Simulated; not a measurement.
Spinel CoV2O4, treated with rVV10 (plane waves, PAW).

Settings: plane-wave cutoff 520 eV, 12×12×12 k mesh, Fermi–Dirac smearing 0.05 eV, spin-polarised (started from parallel moments, converged to a ferrimagnetic order with the V moments opposite to those of Co), scalar-relativistic PAW data made under PBE.

The volume scan:

```tsv
V (Å³/atom)	E − E_lowest (meV/atom)	P (GPa)
10.194	10.16	7.93
10.407	2.45	3.77
10.619	0.00	0.00
10.832	2.30	-3.41
11.044	8.89	-6.48
```

### Question
Estimate the bulk modulus from the pressures at 10.407 and 10.832 Å³/atom, and compare it with a fit to all energies.

### Answer
B = −V dP/dV. Between V = 10.407 and 10.832 Å³/atom, dP/dV = (-3.41 − (3.77))/(10.832 − 10.407) = -16.9 GPa per Å³/atom; at the midpoint 10.620 Å³/atom this gives B ≈ 179 GPa. The third-order Birch–Murnaghan fit gives V0 = 10.619 Å³/atom, B0 = 179 GPa, B′ = 4.0, which lies within 1 % of that estimate.

Note: the magnetic order is the one the run settled in, not one taken from measurement, and no other order is compared here; functionals without U or exact exchange can leave correlated insulators metallic, so the missing gap need not be real.

The computed numbers hold no vibrational or temperature effects.
